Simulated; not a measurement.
MoS2 monolayer (MoS2 trigonal-prismatic (1H)), on its own PBE+D3(BJ) lattice.

```yaml
crystal:
  lattice:
    - [3.15398, 0.00000, 0.00000]
    - [-1.57699, 2.73143, 0.00000]
    - [0.00000, 0.00000, 21.12000]
  atoms:
    - { symbol: S, position: [0.66667, 0.33333, 0.42579] }
    - { symbol: Mo, position: [0.33333, 0.66667, 0.50000] }
    - { symbol: S, position: [0.66667, 0.33333, 0.57421] }
```

Methods: PBE+D3(BJ) (plane waves to 420 eV, PAW); PBE+D3(BJ) with spin-orbit coupling (plane waves to 420 eV, PAW). Geometries and values that name no level are of the first. Values not marked SOC have no spin–orbit coupling; the runs are not spin-polarised; PBE gaps are too small against experiment. Its k-point mesh 12×12×1, Fermi–Dirac width 0.01 eV.

All levels ran on one geometry.

```json
[
 {"level": "PBE", "mesh": "12×12×1", "gap (eV)": "1.78"},
 {"level": "PBE+SOC", "mesh": "12×12×1", "gap (eV)": "1.70"}
]
```

**Question.** How far does spin–orbit coupling split the edges at K?

**Answer.** The top two valence levels by 147 meV, the lowest two conduction levels by 3 meV (PBE+SOC).
